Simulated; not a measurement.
Take SnSe$_{2}$ in the CdI2 type structure (space group P-3m1, No. 164; a = 3.794 Å, c = 5.744 Å; layered, stacked along the Cartesian z axis) as the base. Axes: x lies along a and z along c of the hexagonal cell.

The values are results of PBEsol-D3(BJ) (PAW, without spin-orbit coupling), not measurements.

One thing is altered: uniaxial strain ε_xx = +2.50 %, all other strain components held at zero, atoms relaxed at fixed cell.

Task: Predict the new energy relative to the base.

Result: The energy increases by 4.9 meV/atom.

Task: What happens to the largest internal atomic displacement?

Result: The largest internal atomic displacement is 0.013 Å.

The mesh was chosen for an insulator and is coarse for the gapless case. Stability against distortions was not tested. All final runs are without spin polarisation. Gaps under 0.05 eV, about the width of the smearing, are given as zero.
